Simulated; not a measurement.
Step 1 of the relaxation of Ag interstitial in silicon, charge +1: positions (Å) and forces (eV/Å). Level of theory: PBE, PAW (plane waves to 420 eV). Γ-point k-points, no spin polarisation. The relaxation began from host sites, with small random moves. Other starts of this defect can end lower.

```
217
Lattice="16.4100 0.0000 0.0000 0.0000 16.4100 0.0000 0.0000 0.0000 16.4100" Properties=species:S:1:pos:R:3:forces:R:3 pbc="T T T"
Si     0.0048    -0.0076     0.0011   -0.1903   -0.1416   -0.0309
Si     0.0006     2.7077     2.6816   -2.7806    0.6389   -0.2067
Si     1.4105     1.3416     1.3346   -1.2267   -0.4050   -3.2729
Si     1.3226     4.1056     4.1422   -0.4463    2.6827   -0.1138
Si     2.6943     0.0437     2.7291    1.6948   -4.8335   -0.8604
Si     2.7597     2.7310    -0.0545    0.0665    0.4676    0.6730
Si     4.1491     1.3980     4.1249    2.9189   -1.3033    0.6457
Si     4.1551     4.1217     1.3891   -0.5168   -0.3488   -0.1235
Si    -0.0236    -0.0149     5.5231    0.4905    0.0043   -0.5742
Si     0.0039     2.7391     8.1980    0.0509    0.0200   -0.0532
Si     1.3995     1.4000     6.7985   -0.3016   -0.3959    0.4718
Si     1.3644     4.1104     9.5694    0.1041   -0.1263    0.0420
Si     2.7268    -0.0033     8.2031    0.1170    0.2139   -0.1295
Si     2.7402     2.7378     5.4103    1.2514    1.5041    4.4402
Si     4.1053     1.3674     9.5639   -0.0212   -0.0500    0.1237
Si     4.0964     4.1083     6.8406    0.0957   -0.0174   -0.2217
Si    -0.0042    -0.0001    10.9480    0.0763    0.0142   -0.0900
Si     0.0002     2.7267    13.6784   -0.0750    0.1189   -0.0259
Si     1.3678     1.3730    12.3146   -0.0302   -0.0968   -0.0865
Si     1.3749     4.0991    15.0386   -0.2717    0.0792    0.0024
Si     2.7266    -0.0023    13.6773    0.1129    0.0307   -0.0685
Si     2.7367     2.7292    10.9466    0.0146    0.1278   -0.1033
Si     4.0946     1.3717    15.0437    0.3428   -0.3373   -0.2966
Si     4.1072     4.1083    12.3125   -0.1174   -0.0894   -0.0156
Si    -0.0077     5.4746    -0.0003    0.1804   -0.1173    0.0573
Si     0.0037     8.2022     2.7273   -0.0717    0.0975    0.0714
Si     1.3689     6.8392     1.3762    0.0990   -0.0780   -0.0974
Si     1.3595     9.5700     4.1058    0.0503    0.0620   -0.0377
Si     2.7691     5.5045     2.7703   -0.5330   -0.5367   -0.3514
Si     2.7302     8.2094    -0.0062    0.0721    0.0091    0.0979
Si     4.0973     6.8313     4.1065    0.3134    0.3714    0.3416
Si     4.1051     9.5723     1.3761   -0.0641    0.0214   -0.1049
Si    -0.0045     5.4622     5.4697   -0.3437    0.2278    0.3298
Si    -0.0026     8.2088     8.2127   -0.0572   -0.1536   -0.1007
Si     1.3672     6.8307     6.8316    0.0140    0.0667    0.0766
Si     1.3599     9.5750     9.5685    0.1686   -0.0703    0.0480
Si     2.7399     5.4729     8.1980   -0.1386    0.0366    0.1400
Si     2.7278     8.1997     5.4710    0.0604    0.1045    0.0041
Si     4.1046     6.8439     9.5784    0.1187   -0.0996   -0.1423
Si     4.0989     9.5792     6.8423    0.0249   -0.0631   -0.1120
Si    -0.0023     5.4615    10.9421    0.0257    0.1172    0.0217
Si     0.0050     8.2104    13.6802   -0.0401   -0.0430   -0.1838
Si     1.3762     6.8356    12.3064   -0.1258    0.0340   -0.0018
Si     1.3588     9.5746    15.0424    0.1227    0.0189   -0.0209
Si     2.7284     5.4699    13.6811    0.1940    0.0549   -0.0491
Si     2.7429     8.2036    10.9359   -0.1191    0.1054    0.0491
Si     4.1073     6.8451    15.0428   -0.0854   -0.0442   -0.0028
Si     4.1002     9.5809    12.3099    0.0484   -0.0280   -0.0618
Si     0.0051    10.9326     0.0003   -0.0867    0.2043   -0.0125
Si     0.0086    13.6761     2.7327   -0.2857   -0.2059   -0.2661
Si     1.3744    12.3130     1.3657   -0.0330   -0.1417    0.0147
Si     1.3617    14.9836     4.0926   -0.1743    0.8515    0.2998
Si     2.7401    10.9458     2.7397   -0.0846   -0.0876   -0.0059
Si     2.7416    13.6704     0.0040   -0.1366    0.1643   -0.0708
Si     4.1098    12.3027     4.1005   -0.0491    0.1330    0.0724
Si     4.1084    15.0458     1.3616   -0.1073    0.1983    0.1899
Si    -0.0068    10.9459     5.4705    0.0532   -0.0662    0.0574
Si    -0.0071    13.6735     8.1997    0.1256   -0.0726    0.1258
Si     1.3746    12.3033     6.8411   -0.1823    0.0874   -0.0876
Si     1.3750    15.0417     9.5676   -0.2662    0.0153    0.0465
Si     2.7267    10.9407     8.2017    0.1565    0.0307    0.1296
Si     2.7294    13.6818     5.4717    0.2696   -0.2846    0.0039
Si     4.1100    12.3125     9.5727   -0.1452   -0.1093   -0.0328
Si     4.0950    15.0456     6.8337   -0.0048   -0.0556    0.1290
Si     0.0071    10.9346    10.9388   -0.1170    0.1528    0.0179
Si     0.0070    13.6694    13.6752   -0.1445    0.0826   -0.0128
Si     1.3692    12.3163    12.3070   -0.0192   -0.1256   -0.0661
Si     1.3658    15.0433    15.0337    0.1278   -0.0948    0.1513
Si     2.7279    10.9450    13.6727    0.0466    0.0275    0.0938
Si     2.7295    13.6713    10.9339    0.1421    0.0649    0.0373
Si     4.1058    12.3156    15.0448    0.0459   -0.1584   -0.0115
Si     4.1031    15.0342    12.3110   -0.0489    0.0848   -0.0652
Si     5.4658    -0.0064     0.0047    0.0880    0.1232   -0.1431
Si     5.4986     2.6831     2.7258    0.1111    0.7835    0.0533
Si     6.8406     1.3725     1.3607    0.2185   -0.4518   -0.1149
Si     6.8296     4.1057     4.1055    0.0908   -0.0723   -0.0780
Si     8.2138    -0.0006     2.7367   -0.1061    0.0470    0.0372
Si     8.2053     2.7261    -0.0015    0.0121    0.2110   -0.0740
Si     9.5772     1.3665     4.1101    0.0237    0.0565   -0.0676
Si     9.5728     4.1019     1.3585    0.0064   -0.0401    0.1148
Si     5.4637    -0.0061     5.4718    0.0591   -0.1529    0.2361
Si     5.4714     2.7436     8.2074    0.0027   -0.1811   -0.1150
Si     6.8422     1.3629     6.8313   -0.0952    0.2164   -0.0089
Si     6.8454     4.1049     9.5688   -0.1027    0.0184    0.0700
Si     8.2050     0.0041     8.1970    0.0357   -0.0600    0.1125
Si     8.2065     2.7435     5.4675   -0.0370   -0.0907   -0.0071
Si     9.5788     1.3661     9.5788   -0.0501    0.0745   -0.0577
Si     9.5664     4.0974     6.8416    0.0984    0.0694   -0.0739
Si     5.4771    -0.0055    10.9401   -0.1355    0.0419   -0.0244
Si     5.4704     2.7310    13.6669    0.0453    0.0445    0.0801
Si     6.8412     1.3644    12.2999   -0.0346   -0.0092    0.1020
Si     6.8430     4.1078    15.0377   -0.0919   -0.1122    0.0483
Si     8.2075     0.0056    13.6816   -0.0264   -0.0088   -0.0361
Si     8.1992     2.7398    10.9448    0.0870   -0.1044   -0.1103
Si     9.5802     1.3721    15.0435   -0.0587   -0.1251    0.0722
Si     9.5650     4.0981    12.3097    0.1035    0.0570    0.0105
Si     5.4731     5.4773     0.0042    0.1688    0.0481   -0.1599
Si     5.4633     8.2052     2.7411    0.1046   -0.0331    0.0082
Si     6.8364     6.8312     1.3739   -0.0020    0.1403    0.0056
Si     6.8406     9.5753     4.1105   -0.0514   -0.0695   -0.0992
Si     8.2094     5.4778     2.7352   -0.0681   -0.1804   -0.0452
Si     8.2048     8.1974     0.0049   -0.0407    0.0500   -0.0605
Si     9.5723     6.8363     4.0936    0.0263   -0.0002    0.1445
Si     9.5655     9.5686     1.3717    0.1273   -0.0249   -0.0892
Si     5.4701     5.4745     5.4778   -0.0798   -0.0830   -0.0960
Si     5.4744     8.2072     8.1974   -0.0037   -0.0090    0.0848
Si     6.8396     6.8324     6.8304    0.0958    0.0877    0.0941
Si     6.8448     9.5711     9.5775   -0.0483   -0.0216   -0.0814
Si     8.2058     5.4611     8.2063    0.0581    0.1855   -0.0043
Si     8.2118     8.2085     5.4654   -0.0382   -0.0867    0.0287
Si     9.5789     6.8411     9.5777   -0.0569   -0.1088   -0.0587
Si     9.5649     9.5717     6.8423    0.1971   -0.0114   -0.0324
Si     5.4690     5.4611    10.9401    0.0468    0.1344   -0.0156
Si     5.4760     8.2103    13.6709   -0.0779    0.0364    0.0394
Si     6.8327     6.8451    12.3077    0.0643   -0.0718   -0.1097
Si     6.8413     9.5777    15.0362   -0.0078   -0.1067    0.1589
Si     8.2001     5.4707    13.6675    0.0843    0.1001    0.0883
Si     8.2134     8.2072    10.9375   -0.0772   -0.0537    0.0514
Si     9.5811     6.8385    15.0448   -0.1323   -0.0779   -0.0339
Si     9.5780     9.5670    12.3030   -0.0813    0.0539    0.0746
Si     5.4766    10.9417     0.0059   -0.0912   -0.0414   -0.0844
Si     5.4749    13.6818     2.7384   -0.0384   -0.0651    0.0026
Si     6.8415    12.3082     1.3595    0.0125    0.0672    0.0700
Si     6.8354    15.0419     4.1112    0.0943    0.0372   -0.1557
Si     8.2019    10.9330     2.7302   -0.0214    0.0825    0.0676
Si     8.2139    13.6756    -0.0013   -0.0262    0.0495    0.0503
Si     9.5687    12.2995     4.1043   -0.0309    0.0683   -0.0793
Si     9.5780    15.0495     1.3686   -0.0320   -0.0841   -0.0073
Si     5.4778    10.9438     5.4677   -0.1067   -0.0560    0.0540
Si     5.4718    13.6760     8.2138    0.0217    0.0102   -0.2257
Si     6.8394    12.3063     6.8288   -0.0102   -0.0110    0.2206
Si     6.8348    15.0484     9.5663    0.1252   -0.0500    0.0657
Si     8.2096    10.9327     8.2076   -0.1318    0.0961   -0.0610
Si     8.2072    13.6699     5.4771   -0.0207    0.0350   -0.0447
Si     9.5693    12.3025     9.5657    0.1048    0.0407    0.1232
Si     9.5669    15.0367     6.8414    0.1215    0.0436   -0.0230
Si     5.4755    10.9425    10.9334   -0.0164    0.0008    0.1022
Si     5.4713    13.6687    13.6687   -0.0178    0.0960    0.1179
Si     6.8339    12.3135    12.3132    0.1372   -0.1242   -0.1158
Si     6.8422    15.0349    15.0415   -0.0604    0.0520   -0.0065
Si     8.2051    10.9313    13.6772    0.0717    0.1520   -0.0946
Si     8.2120    13.6801    10.9425   -0.1289   -0.0532   -0.0970
Si     9.5729    12.3162    15.0403    0.0003   -0.2006    0.0313
Si     9.5647    15.0470    12.3074    0.1225   -0.0588    0.1134
Si    10.9434     0.0044     0.0070    0.0032   -0.0605   -0.1293
Si    10.9486     2.7335     2.7327   -0.0878    0.0045   -0.0029
Si    12.3128     1.3609     1.3644   -0.0201    0.1658    0.0044
Si    12.3023     4.1071     4.1082    0.0982   -0.1410   -0.0631
Si    13.6687     0.0048     2.7307    0.1571   -0.0029    0.1201
Si    13.6712     2.7394    -0.0068    0.0396   -0.1776    0.0871
Si    15.0201     1.3643     4.1581    0.3252   -0.2369   -0.6560
Si    15.0373     4.0952     1.3670    0.0020    0.2639   -0.1885
Si    10.9437    -0.0081     5.4687   -0.0521    0.0447    0.0841
Si    10.9424     2.7434     8.2030   -0.0052   -0.1425    0.0308
Si    12.3131     1.3608     6.8396   -0.0671    0.0790   -0.0406
Si    12.3029     4.0994     9.5796    0.0676    0.1179   -0.1130
Si    13.6788     0.0078     8.2072   -0.0350   -0.1234   -0.0376
Si    13.6839     2.7336     5.4701   -0.3184    0.2875    0.1975
Si    15.0347     1.3660     9.5683    0.2090    0.0032    0.0237
Si    15.0439     4.1090     6.8314   -0.0512   -0.1094    0.1259
Si    10.9419    -0.0063    10.9462    0.0153   -0.0110   -0.0528
Si    10.9380     2.7281    13.6804    0.1064    0.1138   -0.0761
Si    12.3136     1.3609    12.3076   -0.0522    0.0849    0.0055
Si    12.3092     4.1071    15.0500   -0.0023   -0.0240   -0.1855
Si    13.6814     0.0059    13.6773   -0.0546   -0.1444    0.0191
Si    13.6720     2.7316    10.9323    0.0102    0.0399    0.0802
Si    15.0422     1.3605    15.0481    0.0756    0.1627    0.0291
Si    15.0341     4.1046    12.3051    0.1080   -0.1723    0.0124
Si    10.9452     5.4641    -0.0044   -0.0225    0.1120    0.1011
Si    10.9388     8.1971     2.7391   -0.0105    0.0740   -0.0846
Si    12.3112     6.8350     1.3753   -0.0648   -0.0200   -0.1316
Si    12.3029     9.5673     4.0968    0.0759    0.1094    0.0266
Si    13.6691     5.4711     2.7417    0.0931   -0.1120    0.0519
Si    13.6704     8.2068     0.0075    0.0850   -0.0367   -0.0678
Si    15.0472     6.8340     4.0957    0.0227    0.0161   -0.0636
Si    15.0408     9.5813     1.3683    0.0335   -0.1059   -0.0032
Si    10.9395     5.4652     5.4624   -0.1185    0.0676    0.1580
Si    10.9439     8.2034     8.2130   -0.0352    0.1012   -0.0503
Si    12.2988     6.8391     6.8389    0.0715   -0.0128   -0.0944
Si    12.3113     9.5789     9.5776   -0.0333   -0.1066    0.0344
Si    13.6757     5.4745     8.1972   -0.0812   -0.0366    0.1146
Si    13.6775     8.2014     5.4621   -0.0207    0.0149    0.1458
Si    15.0390     6.8336     9.5798    0.0631    0.0068   -0.0664
Si    15.0392     9.5728     6.8459    0.0292   -0.0393   -0.1374
Si    10.9426     5.4737    10.9478   -0.0902   -0.1113   -0.0452
Si    10.9312     8.2037    13.6736    0.1743    0.0245    0.0433
Si    12.3030     6.8298    12.3089    0.0956    0.1556    0.0390
Si    12.3056     9.5758    15.0506    0.0234   -0.1159   -0.1599
Si    13.6787     5.4648    13.6687   -0.0653    0.0660    0.1007
Si    13.6835     8.2058    10.9429   -0.1669   -0.0448   -0.0037
Si    15.0478     6.8385    15.0353   -0.1363    0.0556    0.0583
Si    15.0398     9.5767    12.3000    0.1116   -0.0618    0.1337
Si    10.9421    10.9341    -0.0065   -0.1050    0.1054    0.1322
Si    10.9330    13.6766     2.7404    0.0767   -0.0784   -0.0582
Si    12.3126    12.3007     1.3704   -0.1669    0.0694   -0.0009
Si    12.3058    15.0485     4.0960    0.0129   -0.0911    0.0217
Si    13.6791    10.9474     2.7320   -0.0205   -0.0724    0.1228
Si    13.6680    13.6703     0.0033    0.0102    0.0632   -0.1213
Si    15.0443    12.3157     4.1059   -0.0035   -0.0235   -0.0377
Si    15.0388    15.0426     1.3593    0.0420   -0.0025    0.1834
Si    10.9404    10.9490     5.4701    0.0120   -0.1365    0.0779
Si    10.9475    13.6784     8.2087   -0.1035   -0.0382   -0.0079
Si    12.3096    12.3157     6.8406    0.0495   -0.0625   -0.0342
Si    12.3126    15.0459     9.5659   -0.0318    0.0458    0.0859
Si    13.6735    10.9312     8.2059   -0.0381    0.1522    0.0033
Si    13.6782    13.6831     5.4677   -0.0647    0.0006   -0.0319
Si    15.0339    12.3073     9.5751    0.1012   -0.0471   -0.0110
Si    15.0423    15.0370     6.8446   -0.2438   -0.0784    0.2291
Si    10.9389    10.9359    10.9479    0.0265    0.1199   -0.0869
Si    10.9388    13.6679    13.6804   -0.0393    0.1506   -0.1449
Si    12.3071    12.3165    12.3075    0.0539   -0.1227    0.0232
Si    12.3035    15.0432    15.0345    0.0356    0.0240    0.1190
Si    13.6824    10.9367    13.6789   -0.1270    0.0768   -0.0719
Si    13.6753    13.6836    10.9373   -0.0132   -0.0298    0.0550
Si    15.0398    12.3143    15.0373    0.0953   -0.1121    0.1319
Si    15.0425    15.0427    12.3165    0.0339   -0.0286   -0.0530
Ag     2.1089     2.0519     3.4020   -0.9821    1.2296   -0.6757
```

The cell's energy here lies 2.76 eV above the relaxed end, reached after 9 steps.
